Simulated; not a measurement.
# Nb under a change: biaxial strain +2.50 %, plane normal [001], relaxed out of plane

The parent structure is Nb in the bcc (W type) structure (space group Im-3m, No. 229; a = 3.3115 Å; relaxed with 0.1 eV smearing). Axes: x, y, z lie along the cube axes.

Perturbation: biaxial strain +2.50 %, plane normal [001], relaxed out of plane (Cartesian); in-plane vectors clamped, the third vector and the atoms free.

The values are results of DFT with PBE, PAW potentials and a 420 eV plane-wave cutoff, without spin-orbit coupling, not measurements. Settings: 28×28×28 k-points, 0.1 eV Fermi–Dirac smearing.

| quantity | base | changed | shift |
|---|---|---|---|
| volume per atom | 18.16 Å³ | 18.54 Å³ | +0.38 Å³ |
| space group | Im-3m (No. 229) | I4/mmm (No. 139) | – |
| energy relative to the base (free energy F) | 0 meV/atom | +15 meV/atom | +15 meV/atom |
| pressure (mean of the normal stresses, compression positive) | 0.0 GPa | -3.2 GPa | -3.2 GPa |
| band gap | zero | zero | – |
| out-of-plane strain | – | -2.82 % | – |
| ratio −ε⊥/ε∥ | – | 1.13 | – |
| mean in-plane stress (compression positive) | – | -4.8 GPa | – |

Final structure (turned so that z lies along the plane normal):

```xyz
1
Lattice="3.3943 0.0000 0.0000 0.0000 3.3943 0.0000 1.6971 -1.6971 1.6090" Properties=species:S:1:pos:R:3 pbc="T T T"
Nb     0.0000     0.0000     0.0000
```

Cost of the whole job for the changed cell (relaxation, final SCF and bands): around 100 core-seconds (rough).

Stability against distortions was not tested. The final runs are not spin-polarised.
